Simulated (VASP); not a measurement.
**PbS: energy against the displacement of an atom**

PbS (rock salt, Fm-3m, 24.968 Å³/atom and stress up to 0.07 GPa in the relaxed cell, cube axes along x, y and z) under a displacement u of the S atom at (2.923, 2.923, 2.923) Å, one of 2 in the cell, and of all its periodic images, along (1, 1, 1). LDA in VASP (plane waves, PAW), 480 eV, 10×10×10 Γ-centred mesh, Gaussian smearing 0.05 eV; the cell and the other atoms are held.

Here q stands for square of the displacement and y for E less E0.

```csv
square of the displacement (Å²),E less E0 (meV/cell)
0.0000,0.0
0.0004,0.1
0.0016,0.3
0.0049,1.3
0.0324,?
```

Taking a straight line for y over the 4 complete rows: Means: q 0.0017250, y 0.43. About the means, the sum of products is 0.0039575 and the sum of squares of q is 1.4827e-5; the slope is their ratio. Least squares gives y = -0.04 + 267·q. Residuals (row less fit): 0.04, 0.03, -0.09, 0.03; standard error 0.08 (degrees of freedom: 2). By symmetry the energy is the same for u and −u. Twice the slope, 0.53 eV/Å², is an effective force constant of this zone-centre displacement over the fitted range, at this mesh and smearing; it is not the harmonic limit.

### Question
Estimate the missing y (q = 0.0324); what did the run itself give?

### Answer
y = -0.04 + 267 × 0.0324 = 8.61 meV/cell. The calculation gives 12.9 meV/cell, 4.29 meV/cell above the prediction (33.3 % of the range of y in the table). The row lies outside the fitted rows, so this is an extrapolation. From the scatter of the fitted rows alone, a prediction at this place has a standard error of 0.60 meV/cell, so the miss is 7.2 times that.

A polynomial of degree 2 through the 6 other runs of the series gives 13.6 there, so most of the miss is curvature that the fit leaves out. At zero displacement this level leaves a gap of only 0.04 eV, at L, about the smearing width; it opens to 0.31 eV at the last row. L is a point of the mesh, so the slope near zero, and with it the size of the miss, can depend strongly on the mesh and the smearing, neither of which was varied. Spin-orbit coupling is left out, which can shift these values for the heavy elements here. Rows are the converged runs of the series near zero and its far end, less any whose ions stayed unrelaxed beside relaxed ones; series whose fitted rows scatter by over a few per cent of the range, as at a crossing or softening among them, aren't shown in this form. Most that stay on the fit to the last digits aren't either.
